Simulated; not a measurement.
The reference is Cs$_{2}$AgBiBr$_{6}$ (space group Fm-3m, No. 225; a = 11.479 Å). Axes: x, y, z lie along the cube axes.

Method: PBE, scalar-relativistic without spin-orbit coupling.

One thing is altered: an isotropic linear strain of −0.75 %, atoms relaxed at fixed cell.

Q: Predict the stress tensor and what it implies for the stiffness.

A: Stress of the strained cell less that of the base (GPa, compression positive):
```
   0.49    0.00    0.00
   0.00    0.49    0.00
   0.00    0.00    0.49
```

Then B = −ΔP/(ΔV/V₀) with ΔV/V₀ = -0.0223 gives secant stiffness values (nonlinear terms included at this strain): B ≈ 22 GPa.

No phonon test of stability was made.
